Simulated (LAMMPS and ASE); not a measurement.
Interatomic potentials scored against PBE, large cores on Se, Te, I, Au, Hg on 5 thermal frames of free sheet of monolayer InSe, 36 atoms, from DFT MD at 300 K and 0 GPa (started from the crystal; by its diffusion the run was solid).

Reference: DFT, PBE, plane waves, the unnamed code's default PAW set, large cores on Se, Te, I, Au, Hg, run with the unnamed code on a 2x2x1 k-mesh shifted by half a step in the plane; rms force 0.37 eV/Å, static pressure 0.0 GPa (over the whole cell, 18.4 Å high with its vacuum), which carries the basis error of a finite cutoff. Potentials ran in LAMMPS and ASE. The MPtrj networks were trained on PBE and PBE+U, and their training set holds relaxations of crystals, many of these compositions among them. Potentials trained on another functional, or fitted to measurement, also carry the gap between that and the reference.

- CHGNet 0.3.0: CHGNet 0.3.0, trained on MPtrj (PBE and PBE+U)
- SevenNet-l3i5: SevenNet-l3i5, trained on MPtrj
- CHGNet r2SCAN: CHGNet transfer-learned on r2SCAN data
- SevenNet-0: SevenNet-0, trained on MPtrj

| potential | force RMSE (eV/Å) | RMSE over rms force | force correlation | relative energy RMSE (meV/atom) | static pressure miss (GPa) |
|---|---|---|---|---|---|
| SevenNet-l3i5 | 0.069 | 0.19 | 0.98 | 1.3 | +0.1 |
| SevenNet-0 | 0.071 | 0.19 | 0.98 | 1.8 | +0.0 |
| CHGNet 0.3.0 | 0.24 | 0.66 | 0.83 | 3.5 | -0.0 |
| CHGNet r2SCAN | 0.31 | 0.83 | 0.65 | 3.9 | -0.5 |
